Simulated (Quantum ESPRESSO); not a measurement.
**Several settings converged on a (110) slab of W (cut from a parent of space group no. 229; 3 atoms in the cell)**

```
W
1.0
    2.72296     0.00000     0.00000
   -3.63061     2.56723     0.00000
    0.00000     0.00000    18.44660
W
3
Direct
  0.00000   0.00000   0.37947
  0.00000   0.50000   0.50000
  0.00000   0.00000   0.62053
```

Base method: PBE, SSSP 1.1.2 efficiency (PBE) pseudopotentials (plane waves; Quantum ESPRESSO 7.5).

Base settings: ecutwfc = 40 Ry; ecutrho = 320 Ry; occupations = smearing; smearing = fermi-dirac; degauss = 0.0073499 Ry; potentials = {W: W_pbe_v1.2.uspp.F.UPF}; K_POINTS = automatic 9 9 1 0 0 0; conv_thr = 1e-11 Ry; mixing_beta = 0.3.

The count of work is k-points × plane waves × bands × iterations; it is no time. Core times come from one kind of shared machine, to one figure; runs under 30 s give none.

**The vacuum**

The mesh stays at the base's, so the ladder's end is converged at best in this setting alone.

Only quantities that move along the ladder and can be compared are tabulated.

```tsv
vacuum between outermost atoms (Å)	free energy less the last step's (meV/atom)	largest difference of a force vector from the last step's (eV/Å)	count of work / last
3.0	-358.19	1.322	0.17
5.0	-28.50	0.160	0.25
7.0	-2.26	0.006	0.28
10.0	-0.22	0.000	0.35
14.0	-0.09	0.000	0.48
30.0	0.00	0.000	1.0
```

Smallest vacuum between outermost atoms (Å) that holds the free energy within 1 meV/atom of the last step, with all finer ones: 10.0, at 0.35 of the last step's count of work; the step before is off by 2.3 meV/atom.

Smallest vacuum between outermost atoms (Å) that holds the forces within 0.02 eV/Å of the last step, with all finer ones: 7.0, at 0.28 of the last step's count of work; the step before is off by 0.16 eV/Å.

**The plane-wave cutoff**

Moved along: ecutrho.

The mesh stays at the base's, so the ladder's end is converged at best in this setting alone.

Only quantities that move along the ladder and can be compared are tabulated.

| ecutwfc | free energy less the last step's (meV/atom) | count of work / last | core time / last (rough) |
|---|---|---|---|
| 20 Ry | 1471.32 | 0.13 | 0.1 |
| 28 Ry | 212.91 | 0.20 | 0.2 |
| 40 Ry | 84.46 | 0.33 | 0.3 |
| 80 Ry | 0.00 | 1.0 | 1 |

Coarsest ecutwfc that holds the free energy within 5 meV/atom: not settled: the last two steps still differ by 84 meV/atom, over half the tolerance, so the ladder does not show it.

On the base run: the starting cell has typed, rounded lattice constants, without a prior relaxation at this level. The slab is cut from that crystal, and its faces are unrelaxed. Its lattice was rescaled by up to half a per cent. Spin polarisation is off.
